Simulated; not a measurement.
## SrSnO₃ (I4/mcm, No. 140; start mp-12867; the high-temperature tetragonal phase; at room temperature SrSnO₃ is orthorhombic, Pnma): properties by level of theory

| level (code) | equilibrium lattice constant a (Å) | c axis length (Å) |
|---|---|---|
| LDA | 5.601 | 8.168 |
| PBE-D3(BJ) | 5.692 | 8.293 |
| PBE-D4 | 5.695 | 8.298 |

Caveats: the relaxation could not lower the start's symmetry, so the cell can be a saddle point above a distorted one (LDA, PBE-D3(BJ), PBE-D4). The program's density-functional and Hartree–Fock values are scalar-relativistic unless marked +SOC, with PAW data made under PBE.

The computed numbers hold no vibrational or temperature effects.

The start mp-12867 is a Materials Project structure.

The program is a first-principles code.
